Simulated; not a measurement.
Start from MgB2 (space group P6/mmm, No. 191; relaxed with 0.1 eV smearing).

```
MgB2
1.0
    3.06402     0.00000     0.00000
   -1.53201     2.65352     0.00000
    0.00000     0.00000     3.49767
Mg B
1 2
Cartesian
  0.00000   0.00000   0.00000
  1.53201   0.88451   1.74883
  0.00000   1.76901   1.74883
```

Cartesian axes are those of the cell as printed.

Calculations: plane-wave PAW DFT at the PBEsol level (unnamed code 420 eV), scalar-relativistic without spin-orbit coupling.

It is then changed as follows: the cell is scaled by 1.0150 in all directions, atoms relaxed at fixed cell.

Task: Predict the stress tensor and what it implies for the stiffness.

Result: Stress of the strained cell less that of the base (GPa, compression positive):
```
   -7.3     0.0     0.0
    0.0    -7.3     0.0
    0.0     0.0    -4.7
```

Then B = −ΔP/(ΔV/V₀) with ΔV/V₀ = 0.0457 gives secant stiffness values (nonlinear terms included at this strain): B (at held cell shape, above the free-shape value) ≈ 141 GPa.

As a check, the harmonic strain energy −½ V₀ Δσ:ε is 8.5 meV/atom; the computed energy rise is 9.0 meV/atom.

No phonon test of stability was made. The final runs are not spin-polarised.
